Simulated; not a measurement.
A structure of Ni, three planes-slab on hcp Os, six planes-slab (a run towards one local minimum of the spacing) (facing Ni atop Os, held by symmetry; layers strained to one cell; started ferromagnetic) off equilibrium:

```yaml
crystal:
  lattice:
    - [2.71493, 0.00000, 0.00000]
    - [-1.35746, 2.35120, 0.00000]
    - [0.00000, 0.00000, 35.37200]
  atoms:
    - { symbol: Os, position: [0.33333, 0.66666, 0.25444] }
    - { symbol: Os, position: [0.66666, 0.33333, 0.31641] }
    - { symbol: Os, position: [0.33333, 0.66666, 0.37838] }
    - { symbol: Os, position: [0.66666, 0.33333, 0.44035] }
    - { symbol: Os, position: [0.33333, 0.66666, 0.50232] }
    - { symbol: Os, position: [0.66666, 0.33333, 0.56429] }
    - { symbol: Ni, position: [0.66666, 0.33333, 0.63248], spin: 0.7 }
    - { symbol: Ni, position: [0.00000, 0.00000, 0.68902], spin: 0.7 }
    - { symbol: Ni, position: [0.33333, 0.66666, 0.74556], spin: 0.7 }
```

These are PBE+D3(BJ) (plane waves to 420 eV, PAW) values and carry that method's errors. No spin–orbit coupling; the geometry lies near a switch of the D3 term's coordination numbers. Its k-point mesh 18×18×1, Fermi–Dirac width 0.05 eV. A dipole correction is on.

Question: What forces act on the atoms (eV/Å, in the order given)?

Answer: 
```tsv
atom	Fx	Fy	Fz
Os1	0.000	0.000	1.217
Os2	0.000	0.000	-0.753
Os3	0.000	0.000	-0.505
Os4	0.000	0.000	0.571
Os5	0.000	0.000	0.588
Os6	0.000	0.000	-0.895
Ni7	0.000	0.000	0.308
Ni8	0.000	0.000	0.166
Ni9	0.000	0.000	-0.695
```
